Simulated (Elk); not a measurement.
Elk run on LaZnSbO (P4/nmm, 8 atoms in the cell): self-consistent single point.

Level of theory: LDA (PW92), all-electron FP-LAPW, Elk's shipped species files, default APW+lo basis in Elk.

```yaml
crystal:
  lattice:
    - [4.26837, 0.00000, 0.00000]
    - [0.00000, 4.26837, 0.00000]
    - [0.00000, 0.00000, 9.71636]
  atoms:
    - { symbol: La, position: [0.00000, 0.50000, 0.88069] }
    - { symbol: La, position: [0.50000, 0.00000, 0.11931] }
    - { symbol: Zn, position: [0.00000, 0.00000, 0.50000] }
    - { symbol: Zn, position: [0.50000, 0.50000, 0.50000] }
    - { symbol: Sb, position: [0.50000, 0.00000, 0.68015] }
    - { symbol: Sb, position: [0.00000, 0.50000, 0.31985] }
    - { symbol: O, position: [0.50000, 0.50000, 0.00000] }
    - { symbol: O, position: [0.00000, 0.00000, 0.00000] }
```

Reference input (self-consistent single point, DFT, PBEsol, all-electron FP-LAPW, Elk's shipped species files, default APW+lo basis): xctype = 22; rgkmax = 7; stype = 0; swidth = 0.00734986 Ha; ngridk = 5 5 3; rmtscf = 0.94. This run's input differs from it in these lines:

```diff
@@ -4,3 +4,3 @@
 xctype
-  22
+  3
```

Output, abridged:

```
│ Self-consistent loop started │
│ Loop number : 1 │
 total energy                :     -33704.2205749
│ Loop number : 2 │
 total energy                :     -33704.0492798
RMS change in Kohn-Sham potential (target) :   0.4453286241     (  0.1000000000E-05)
Absolute change in total energy (target)   :   0.1712951538     (  0.1000000000E-03)
│ Loop number : 3 │
 total energy                :     -33704.0225482
RMS change in Kohn-Sham potential (target) :   0.4102416768     (  0.1000000000E-05)
Absolute change in total energy (target)   :   0.6955536200E-01 (  0.1000000000E-03)
│ Loop number : 4 │
   [... lines left out ...]
Absolute change in total energy (target)   :   0.1104354087E-03 (  0.1000000000E-03)
│ Loop number : 17 │
 total energy                :     -33675.7047027
RMS change in Kohn-Sham potential (target) :   0.7061401330E-06 (  0.1000000000E-05)
Absolute change in total energy (target)   :   0.2495190929E-03 (  0.1000000000E-03)
│ Loop number : 18 │
 total energy                :     -33675.7046885
RMS change in Kohn-Sham potential (target) :   0.2186200247E-06 (  0.1000000000E-05)
Absolute change in total energy (target)   :   0.4814393469E-04 (  0.1000000000E-03)
Convergence targets achieved

│ Loop number : 19 │

Energies :
 Fermi                       :     0.267301221434
 total energy                :     -33675.7046664

Density of states at Fermi energy :    22.74636021
 (states/Hartree/unit cell)

Estimated indirect band gap :   0.2743048083E-01
 from k-point      1 to k-point      2
Estimated direct band gap   :   0.2913096881E-01
 at k-point      2

Charges :
 core                        :    192.0000000
 valence                     :    100.0000000
 interstitial                :    14.33720490
 muffin-tins (core leakage)
  species :    1 (La)
   atom    1                 :    54.19732804     (  0.5628473521E-03)
   atom    2                 :    54.19732804     (  0.5628473521E-03)
  species :    2 (Zn)
   atom    1                 :    28.58961802     (  0.1983639166E-03)
   [... lines left out ...]
  species :    4 (O)
   atom    1                 :    7.354509025     (  0.3613533850E-07)
   atom    2                 :    7.354509025     (  0.3613533850E-07)
 total in muffin-tins        :    277.6627951
 total calculated charge     :    291.9961590
 total charge                :    292.0000000
 error                       :   0.3841019191E-02

│ Self-consistent loop stopped │
```

The run converged in 19 iterations. The count includes the last loop, which Elk runs after its targets are met. 

The starting cell comes from a database of computed structures (which also holds hypothetical and non-ambient phases and stackings), without a prior relaxation at this level. Its lattice was rescaled by a random factor within 2.5 % of one. Spin-orbit coupling is off. Values depend on the basis (sphere radii, cutoffs, local orbitals), which need not be converged. The log's line on a gap gives a spacing of levels on this mesh, which the program prints for metals too.

Cost on one core of a shared machine: roughly 50 s.
